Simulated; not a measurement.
## PbS: energy against volume

PbS (rock salt, Fm-3m, 24.961 Å³/atom at rest, cube axes along x, y and z) under an equal strain ε along all three axes. LDA in a plane-wave DFT program (PAW, default set), 420 eV, 10×10×10 Γ-centred mesh, Fermi-Dirac smearing 0.05 eV; ions are relaxed within the symmetry of each cell.

Here V stands for volume and E for E less E0.

```
volume (Å³/atom)  E less E0 (meV/atom)  pressure (GPa)
----------------  --------------------  --------------
23.493                           19.16            4.43
23.855                           10.60            3.20
24.220                            4.64            2.06
24.589                            1.15            1.00
24.961                            0.00            0.00
25.338                            1.09           -0.93
25.718                            4.32           -1.80
26.101                            9.61           -2.62
26.489                           16.86           -3.38
27.276                               ?               ?
```

The 9 complete rows are fitted with the third-order Birch-Murnaghan form, a cubic in V^(-2/3), E against V. With u = V^(-2/3) - 0.1171, the rows have u = 0.0048105, 0.0035740, 0.0023586, 0.0011604, -0.0000175, -0.0011818, -0.0023264, -0.0034520, -0.0045645. Least squares gives E = -0.007 + 40.3·u + 818984·u² + 151933·u³. Residuals (row less fit): 0.004, -0.005, -0.006, 0.007, 0.007, 0.001, -0.010, 0.003, 0.002; standard error 0.008 (degrees of freedom: 5). Its minimum lies at u = -0.0000246, so V0 = (0.1170754)^(-3/2) = 24.96. There d²E/du² = 1638000 and d³E/du³ = 911600, so B0 = (4/9) × 24.96^(-7/3) × 1638000 × 0.160218 = 64.0 GPa (the last factor turns the table's units into GPa).

### Question
Predict the withheld E at V = 27.276 from the fit, and compare with the calculation.

### Answer
u = -0.0067397, so E = -0.007 + 40.3 × (-0.0067397) + 818984 × (-0.0067397)² + 151933 × (-0.0067397)³ = 36.876 meV/atom. The calculation gives 36.88 meV/atom, which the fit meets to the printed digits. The row lies outside the fitted rows, so this is an extrapolation. From the scatter of the fitted rows alone, a prediction at this place has a standard error of 0.031 meV/atom, so the miss is 0.1 times that.

This level, without spin-orbit coupling, leaves no gap over 0.05 eV at strain -0.50%, where the mesh may be coarse. Other structures, which can take over under pressure, weren't tried. Rows are the converged runs of the series near zero and its far end; series whose fitted rows scatter by over a few per cent of the range, as at a crossing or softening among them, aren't shown in this form.
